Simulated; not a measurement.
Start of a relaxation of BP-ML on MoS2 (MoS2 trigonal-prismatic (1H); BP-ML is planar boron phosphide; BP-ML a predicted or substrate-bound sheet, here free; layers strained to one cell):

```
CELL_PARAMETERS angstrom
      3.15398     0.00000     0.00000
     -1.57699     2.73143     0.00000
      0.00000     0.00000    24.47000
ATOMIC_POSITIONS crystal
  S  0.66667 0.33333 0.36780
  Mo 0.33333 0.66667 0.43155
  S  0.66667 0.33333 0.49530
  B  0.33333 0.66667 0.63220
  P  0.00000 0.00000 0.63220
```

Level of theory: PBE (plane waves to 420 eV, PAW). No spin–orbit coupling; the runs are not spin-polarised. Its k-point mesh 12×12×1, Fermi–Dirac width 0.01 eV. A dipole correction is on.

Without a dispersion term the force test is met over a range of spacings. Held fixed: the whole cell; free forces relaxed under 0.012 eV/Å.

Q: What does it relax into, and how much energy is released?

A: The energy falls by 0.028 eV, and the end has space group P3m1, which the start had and the run cannot lower; the largest move of an atom within the cell is 0.486 Å (B4).

```
CELL_PARAMETERS angstrom
      3.15398     0.00000     0.00000
     -1.57699     2.73143     0.00000
      0.00000     0.00000    24.47000
ATOMIC_POSITIONS crystal
  S  0.66667 0.33333 0.35406
  Mo 0.33333 0.66667 0.41835
  S  0.66667 0.33333 0.48264
  B  0.33333 0.66667 0.65206
  P  0.00000 0.00000 0.65194
```
